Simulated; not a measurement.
A periodic model of liquid or glassy (it is in mid-quench) Ti20O38: The frame is taken from the quench, at a set temperature of 1885 K (mean kinetic temperature of the ramp that ends there 2011 K), run with the CHGNet potential and a short-range wall. O atoms were pushed apart under 1.9 Å during the dynamics, to hinder bonds among them. The volume is set by the preparation, not predicted. It is a model cell: composition and starting density were chosen by hand, and all elements were melted together. Formal charges leave 4 electrons over. Levels lie close to the Fermi energy in this frame, and no moments were tried. The stretch lasted under a few ps.

```xyz
58
Lattice="8.9357 0.0000 0.0000 0.0000 8.9357 0.0000 0.0000 0.0000 8.9357" Properties=species:S:1:pos:R:3 pbc="T T T"
Ti     8.7293     4.3632     3.9724
Ti     1.5599     6.6736     1.6017
Ti     2.6830     2.6264     4.8699
Ti     3.2350     1.8409     0.7487
Ti     2.3742     5.6308     8.1778
Ti     7.3130     6.1008     1.0704
Ti     5.8816     6.6455     7.5436
Ti     5.9570     0.7224     0.6001
Ti     0.3478     7.3063     6.0904
Ti     3.3085     8.2813     3.5737
Ti     8.6661     2.1966     1.5868
Ti     2.7369     8.6370     7.7923
Ti     6.1278     5.3925     4.1226
Ti     7.9940     0.3720     3.6388
Ti     0.9483     2.7815     7.1832
Ti     6.7971     3.2286     8.6749
Ti     3.1232     5.0098     3.1068
Ti     4.7666     3.8626     6.4752
Ti     5.3165     2.5486     3.0451
Ti     5.4562     0.3988     5.7916
O      4.9098     7.6361     4.1517
O      0.7628     3.2464     5.3415
O      5.7805     2.5273     7.2049
O      7.5378     5.8697     2.8804
O      7.6690     1.2173     0.1489
O      5.1342     2.6031     0.9550
O      4.8620     7.9137     6.7372
O      6.0910     0.9663     2.4751
O      3.3097     2.7104     3.1262
O      4.0955     0.5526     8.7177
O      3.0944     5.5808     1.2362
O      6.2051     5.2304     8.8267
O      2.2157     6.7074     3.5415
O      7.8694     3.7279     1.1004
O      2.2017     7.7000     0.1414
O      8.7274     2.1395     3.5674
O      8.8718     6.6165     0.5282
O      8.8051     5.7535     5.3082
O      4.8162     2.4818     4.9422
O      3.0017     0.7554     5.0019
O      7.6767     7.1007     7.0728
O      1.3731     4.3157     2.7364
O      2.0642     6.9234     6.8801
O      8.1705     2.7923     7.3554
O      0.2630     8.6441     4.9495
O      3.0576     2.9901     6.7644
O      3.2773     0.4269     2.1761
O      6.9362     3.9191     4.1417
O      4.2275     5.3640     7.3753
O      3.6639     4.5435     4.8087
O      1.2566     2.1221     0.6465
O      6.1612     5.4021     5.9674
O      6.3541     7.6537     0.5079
O      1.0611     4.6272     8.1759
O      7.2163     0.3092     5.5498
O      8.8742     8.3797     2.3190
O      1.2839     0.5971     7.6848
O      4.9989     4.6408     2.7002
```

Computed with PBE, scalar-relativistic without spin-orbit coupling (plane waves to 420 eV, PAW). Sampling: the zone centre alone; Fermi-Dirac width 0.1 eV; no spin polarisation. One k-point is coarse where levels lie close to the Fermi energy, as here: forces can move by some tenths of an eV/Å on a denser mesh.

### Question
What static pressure (without the ions' kinetic part) does the frame have on this sampling and cutoff?

### Answer
1.39 GPa

### Question
List the forces that the calculation returns.

### Answer

```tsv
atom	Fx	Fy	Fz
Ti1	2.75	0.63	1.20
Ti2	-2.21	1.42	0.49
Ti3	1.00	-0.43	-0.24
Ti4	-0.92	-0.05	3.23
Ti5	3.78	1.87	0.15
Ti6	-0.11	1.46	0.38
Ti7	2.95	-1.25	-0.75
Ti8	0.64	-2.09	0.58
Ti9	-1.90	-0.70	1.02
Ti10	0.52	0.93	2.70
Ti11	2.17	-1.55	-0.65
Ti12	-0.11	-0.64	-4.24
Ti13	-2.46	3.61	-0.96
Ti14	2.26	-1.18	0.40
Ti15	-0.64	-0.20	0.67
Ti16	-0.92	-0.03	-2.30
Ti17	-0.17	-1.56	0.25
Ti18	-0.60	0.36	-1.84
Ti19	-2.08	2.80	1.37
Ti20	1.20	1.85	-1.91
O21	-0.12	0.65	-0.67
O22	2.14	-0.22	0.86
O23	-0.69	-0.62	0.65
O24	0.10	0.27	1.30
O25	-1.43	1.03	1.43
O26	-0.25	-0.26	-0.65
O27	-1.23	1.08	1.05
O28	1.71	-0.82	1.29
O29	0.26	0.38	-2.36
O30	1.54	0.91	-0.63
O31	-1.00	0.29	-1.30
O32	0.67	-2.17	-0.69
O33	0.47	0.62	-1.30
O34	0.69	1.14	2.10
O35	-0.24	-2.72	4.03
O36	-1.19	-1.06	-2.79
O37	1.77	-1.19	0.43
O38	0.57	-1.59	-2.34
O39	1.69	-1.60	-0.59
O40	0.08	-1.04	-0.30
O41	-0.89	0.47	0.47
O42	-1.85	0.93	0.94
O43	-0.30	0.60	-1.54
O44	0.21	1.13	0.63
O45	1.57	-0.64	-0.98
O46	-1.03	-0.29	0.96
O47	-0.05	0.17	-1.25
O48	0.84	-4.98	-0.17
O49	-1.83	0.28	1.76
O50	-0.72	0.61	1.05
O51	1.46	0.65	0.45
O52	-1.02	-0.37	0.16
O53	-1.23	0.82	-0.32
O54	-1.16	-3.01	-1.01
O55	-4.60	1.05	-0.71
O56	-0.79	1.90	1.64
O57	-0.27	2.19	-1.72
O58	0.95	0.13	0.54
```
(forces in eV/Å)
